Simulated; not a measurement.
Several settings converged on ScCuS2 (P3m1, 4 atoms in the cell)

```
ScCuS2
1.0
    3.74915     0.00000     0.00000
   -1.87458     3.24686     0.00000
    0.00000     0.00000     6.01304
Sc Cu S
1 1 2
Direct
  0.00000   0.00000   0.00234
  0.33333   0.66667   0.40052
  0.66667   0.33333   0.26227
  0.33333   0.66667   0.77766
```

Base method: LDA (PW92), default PAW files made with PBE (plane waves).

Base settings: basis.ecutwfc = 420 eV; kpoints.mp_grid.grid = 8 8 4; hamiltonian.xc = lda; hamiltonian.pseudopotentials = {kind: paw} (the program's default PAW files); scf.occupations.method = fermi_dirac; scf.occupations.width = 0.02 eV.

The count of work is k-points × plane waves × bands × iterations; it is no time. Core times come from one kind of shared machine, to one figure; runs under 30 s give none.

**Zone-centre phonons against the cutoff**

In this ladder: scf.occupations.method = fixed; scf.occupations.width = default; phonons.method = dfpt; phonons.dielectric = true; phonons.rigid_motions = translations.

The mesh stays at the base's, so the ladder's end is converged at best in this setting alone.

Frequencies are those of the unrelaxed cell, without the LO-TO term of polar crystals.

Only quantities that move along the ladder and can be compared are tabulated.

ε∞ and Born charges come from denser meshes that the program picks itself.

| basis.ecutwfc | highest zone-centre frequency (cm⁻¹) | lowest optical frequency (cm⁻¹) | largest Born charge (mean of the diagonal) (e) | mean ε∞ | core time / last (rough) |
|---|---|---|---|---|---|
| 210 eV | 339.6 | 86.6 | 4.061 | 10.554 | 1 |
| 250 eV | 340.6 | 86.7 | 4.063 | 10.897 | 1 |
| 295 eV | 344.4 | 91.8 | 4.130 | 11.002 | 0.9 |
| 420 eV | 343.9 | 91.6 | 4.129 | 11.032 | 1 |
| 505 eV | 344.0 | 91.6 | 4.129 | 11.031 | 1 |

Coarsest basis.ecutwfc that holds the mean ε∞ within 0.02 of the last step, with all finer ones: 420 eV; the step before is off by 0.030.

Coarsest basis.ecutwfc that holds the largest Born charge (mean of the diagonal) within 0.05 e of the last step, with all finer ones: 295 eV; the step before is off by 0.066 e.

Coarsest basis.ecutwfc that holds the highest zone-centre frequency within 2 cm⁻¹ of the last step, with all finer ones: 295 eV; the step before is off by 3.4 cm⁻¹.

**The dielectric constant against the mesh**

In this ladder: scf.occupations.method = fixed; scf.occupations.width = default; dielectric = true; dielectric.field_mesh = kpoints.

Only quantities that move along the ladder and can be compared are tabulated.

| kpoints.mp_grid.grid | largest Born charge (mean of the diagonal) (e) | mean ε∞ | core time / last (rough) |
|---|---|---|---|
| 3 3 2 | 4.361 | 8.888 | – |
| 4 4 3 | 4.223 | 9.847 | – |
| 6 6 4 | 4.154 | 10.562 | 0.2 |
| 10 10 5 | 4.136 | 10.960 | 0.6 |
| 12 12 7 | 4.135 | 11.015 | 1 |

Coarsest kpoints.mp_grid.grid that holds the largest Born charge (mean of the diagonal) within 0.005 e of the last step, with all finer ones: 10 10 5; the step before is off by 0.020 e.

Coarsest kpoints.mp_grid.grid that holds the mean ε∞ within 0.5 of the last step, with all finer ones: 6 6 4, at about 0.2 of the last step's time; the step before is off by 1.2.

**The size of the supercell around a displaced atom**

On ScCuS2 (P3m1, 8 atoms in the cell), and larger cells.

Steps: 2 x 1 x 1 supercell, one Sc atom moved by 0.02 angstrom along z; 2 x 2 x 1 supercell, one Sc atom moved by 0.02 angstrom along z; and so on, with the mesh thinned in proportion.

Only quantities that move along the ladder and can be compared are tabulated.

```csv
atoms,largest change of a force by the displacement (eV/Å),count of work / last,core time / last (rough)
8,0.1354,0.30,0.4
16,0.1082,0.30,0.3
32,0.1128,1.0,1
```

Smallest size that holds the largest change of a force by the displacement within 0.005 eV/Å: not settled: the last two steps still differ by 0.0046 eV/Å, over half the tolerance, so the ladder does not show it.

On the base run: the starting cell comes from a database of computed structures (which also holds hypothetical and non-ambient phases and stackings), without a prior relaxation at this level. Its lattice was rescaled by up to half a per cent. In the base run, with a pressure of about -7 GPa the cell is away from its equilibrium volume at this level.

Left out of this page: 1 run of the series stopped by limits of time or memory.

Keys are those of the program.
